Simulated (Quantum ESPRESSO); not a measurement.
Input and output of a self-consistent single point for HgS (Fm-3m, 2 atoms in the cell) (Quantum ESPRESSO)

Computed with PBEsol, GBRV 1.5 ultrasoft (PBESOL) pseudopotentials (plane waves; Quantum ESPRESSO 7.5).

This input was run:

```fortran
&control
    calculation = 'scf'
    prefix = 'hgs'
    outdir = './tmp'
    pseudo_dir = './'
    tprnfor = .true.
    tstress = .true.
/
&system
    ibrav = 2
    celldm(1) = 10.494824580
    nat = 2
    ntyp = 2
    ecutwfc = 40
    ecutrho = 200
    occupations = 'smearing'
    smearing = 'fd'
    degauss = 0.0073499
/
&electrons
    conv_thr = 1.0d-9
/
ATOMIC_SPECIES
Hg   200.5920  hg_pbesol_v1.uspp.F.UPF
S     32.0600  s_pbesol_v1.4.uspp.F.UPF
ATOMIC_POSITIONS crystal
Hg    0.000000000    0.000000000    0.000000000
S     0.500000000    0.500000000    0.500000000
K_POINTS automatic
5 5 5  0 0 0
```

Output, abridged:

```
     G-vector sticks info
     --------------------
     sticks:   dense  smooth     PW     G-vecs:    dense   smooth      PW
     Sum         757     595    187                13803     9841    1687

     bravais-lattice index     =            2
     lattice parameter (alat)  =      10.4948  a.u.
     unit-cell volume          =     288.9785 (a.u.)^3
     number of atoms/cell      =            2
     number of atomic types    =            2
     number of electrons       =        18.00
     number of Kohn-Sham states=           13
     kinetic-energy cutoff     =      40.0000  Ry
     charge density cutoff     =     200.0000  Ry
     scf convergence threshold =      1.0E-09
     mixing beta               =       0.7000
     number of iterations used =            8  plain     mixing
     Exchange-correlation= SLA  PW   PSX  PSC
                           (   1   4  10   8   0   0   0)

     crystal axes: (cart. coord. in units of alat)
               a(1) = (  -0.500000   0.000000   0.500000 )
               a(2) = (   0.000000   0.500000   0.500000 )
               a(3) = (  -0.500000   0.500000   0.000000 )

     reciprocal axes: (cart. coord. in units 2 pi/alat)
               b(1) = ( -1.000000 -1.000000  1.000000 )
               b(2) = (  1.000000  1.000000  1.000000 )
               b(3) = ( -1.000000  1.000000 -1.000000 )

     ./hg_pbesol_v1.uspp.F.UPF
     Pseudo is Ultrasoft + core correction, Zval = 12.0
     Using radial grid of  985 points,  6 beta functions with:
     Q(r) pseudized with  8 coefficients,  rinner =    2.000   2.000   2.000
                                                       2.000   2.000

     ./s_pbesol_v1.4.uspp.F.UPF
     Pseudo is Ultrasoft + core correction, Zval =  6.0
     Using radial grid of  907 points,  6 beta functions with:
     Q(r) pseudized with  8 coefficients,  rinner =    1.300   1.300   1.300
                                                       1.300   1.300

     atomic species   valence    mass     pseudopotential
     Hg               12.00   200.59200     Hg( 1.00)
     S                 6.00    32.06000     S ( 1.00)

     48 Sym. Ops., with inversion, found

   Cartesian axes

     site n.     atom                  positions (alat units)
         1        Hg     tau(   1) = (   0.0000000   0.0000000   0.0000000  )
         2        S      tau(   2) = (  -0.5000000   0.5000000   0.5000000  )

     number of k points=    10  Fermi-Dirac smearing, width (Ry)=  0.0073
                       cart. coord. in units 2pi/alat
        k(    1) = (   0.0000000   0.0000000   0.0000000), wk =   0.0160000
        k(    2) = (  -0.2000000   0.2000000  -0.2000000), wk =   0.1280000
        k(    3) = (  -0.4000000   0.4000000  -0.4000000), wk =   0.1280000
   [... 7 lines left out ...]

     Dense  grid:    13803 G-vectors     FFT dimensions: (  36,  36,  36)

     Smooth grid:     9841 G-vectors     FFT dimensions: (  30,  30,  30)

     Initial potential from superposition of free atoms

     starting charge      17.9999, renormalised to      18.0000

     Self-consistent Calculation

     iteration #  1     ecut=    40.00 Ry     beta= 0.70
     Davidson diagonalization with overlap
     ethr =  1.00E-02,  avg # of iterations =  4.7

     Threshold (ethr) on eigenvalues was too large:
     Diagonalizing with lowered threshold

     Davidson diagonalization with overlap
     ethr =  5.54E-04,  avg # of iterations =  1.5

     total energy              =    -131.49611507 Ry
     estimated scf accuracy    <       0.09907058 Ry

     iteration #  2     ecut=    40.00 Ry     beta= 0.70
     Davidson diagonalization with overlap
     ethr =  5.50E-04,  avg # of iterations =  2.2

     total energy              =    -131.51886226 Ry
     estimated scf accuracy    <       0.10052235 Ry

     iteration #  3     ecut=    40.00 Ry     beta= 0.70
     Davidson diagonalization with overlap
     ethr =  5.50E-04,  avg # of iterations =  2.0

     total energy              =    -131.54029645 Ry
     estimated scf accuracy    <       0.00067051 Ry

   [... 4 blocks of this kind left out ...]

     iteration #  8     ecut=    40.00 Ry     beta= 0.70
     Davidson diagonalization with overlap
     ethr =  7.43E-11,  avg # of iterations =  2.5

     total energy              =    -131.54063033 Ry
     estimated scf accuracy    <          1.7E-09 Ry

     iteration #  9     ecut=    40.00 Ry     beta= 0.70
     Davidson diagonalization with overlap
     ethr =  9.25E-12,  avg # of iterations =  2.6

     End of self-consistent calculation

          k = 0.0000 0.0000 0.0000 (  1243 PWs)   bands (ev):

    -4.7913   2.2657   2.2657   2.2657   2.2667   2.2667   7.2027   7.2027
     7.2027   7.5322  17.9929  17.9929  19.0070

          k =-0.2000 0.2000-0.2000 (  1242 PWs)   bands (ev):

    -4.4519   2.0364   2.0364   2.1300   2.3808   2.3808   4.8452   7.6742
     7.6742  10.0577  15.1316  16.3542  16.3542

   [... 8 blocks of this kind left out ...]

     the Fermi energy is     8.5728 ev

!    total energy              =    -131.54063034 Ry
     estimated scf accuracy    <          3.2E-11 Ry
     smearing contrib. (-TS)   =      -0.00298932 Ry
     internal energy E=F+TS    =    -131.53764101 Ry

     The total energy is F=E-TS. E is the sum of the following terms:
     one-electron contribution =     -11.41488299 Ry
     hartree contribution      =      20.50082861 Ry
     xc contribution           =     -47.03491332 Ry
     ewald contribution        =     -93.58867331 Ry

     convergence has been achieved in   9 iterations

     Forces acting on atoms (cartesian axes, Ry/au):

     atom    1 type  1   force =     0.00000000    0.00000000    0.00000000
     atom    2 type  2   force =     0.00000000    0.00000000    0.00000000

     Total force =     0.000000     Total SCF correction =     0.000000

          total   stress  (Ry/bohr**3)                   (kbar)     P=      -35.28
  -0.00023981  -0.00000000   0.00000000          -35.28       -0.00        0.00
  -0.00000000  -0.00023981  -0.00000000           -0.00      -35.28       -0.00
   0.00000000  -0.00000000  -0.00023981            0.00       -0.00      -35.28

   JOB DONE.
```

The run converged in 9 iterations.

The starting cell comes from a database of computed structures (which also holds hypothetical and non-ambient phases and stackings), without a prior relaxation at this level. Its lattice was rescaled by up to half a per cent. With a pressure of about -4 GPa the cell is away from its equilibrium volume at this level. The run gives no clean gap (levels at the Fermi energy touch, overlap or are partly filled at this smearing), which alone does not show that the compound is a metal.
